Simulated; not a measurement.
# A computed series for YN: response to strain

The reference is YN in the rock salt structure (space group Fm-3m, No. 225).

```
YN
1.0
    0.00000     2.44784     2.44784
    2.44784     0.00000     2.44784
    2.44784     2.44784     0.00000
Y N
1 1
Direct
  0.00000   0.00000   0.00000
  0.50000   0.50000   0.50000
```

Cartesian axes are those of the cell as printed.

Strains are applied to the cell and any free atomic positions relax; under biaxial strain the out-of-plane vector relaxes too.

Level of theory: r2SCAN, scalar-relativistic without spin-orbit coupling.

Notes on the quantities. energy relative to the base: free energy F.

```csv
change,energy relative to the base,hole mass,smallest direct gap,ratio −ε⊥/ε∥
base,0 meV/atom,–,0.98 eV,–
"biaxial strain +0.50 %, plane normal [001], relaxed out of plane",+0.8 meV/atom,"0.17 mₑ out of plane, 1.1 mₑ in plane (at Γ)",0.98 eV,–
"biaxial strain +1.00 %, plane normal [001], relaxed out of plane",___,"0.17 mₑ out of plane, 1.1 mₑ in plane (at Γ)",0.98 eV,0.51
"biaxial strain +1.50 %, plane normal [001], relaxed out of plane",+7.3 meV/atom,"0.17 mₑ out of plane, 1.1 mₑ in plane (at Γ)",0.98 eV,0.50
"biaxial strain +2.00 %, plane normal [001], relaxed out of plane",+13 meV/atom,"0.17 mₑ out of plane, 1.1 mₑ in plane (at Γ)",0.98 eV,0.49
"biaxial strain +2.50 %, plane normal [001], relaxed out of plane",+20 meV/atom,"0.17 mₑ out of plane, 1.1 mₑ in plane (at Γ)",0.99 eV,0.49
"biaxial strain +3.00 %, plane normal [001], relaxed out of plane",___,"0.17 mₑ out of plane, 1.2 mₑ in plane (at Γ)",0.99 eV,0.48
```

Task: Some entries are withheld; estimate them.

Result: 
- biaxial strain +1.00 %, plane normal [001], relaxed out of plane, energy relative to the base: +3.3 meV/atom
- biaxial strain +3.00 %, plane normal [001], relaxed out of plane, energy relative to the base: +28 meV/atom

Masses are band curvatures over ±0.01 Å⁻¹ around the edge. No phonon test of stability was made.
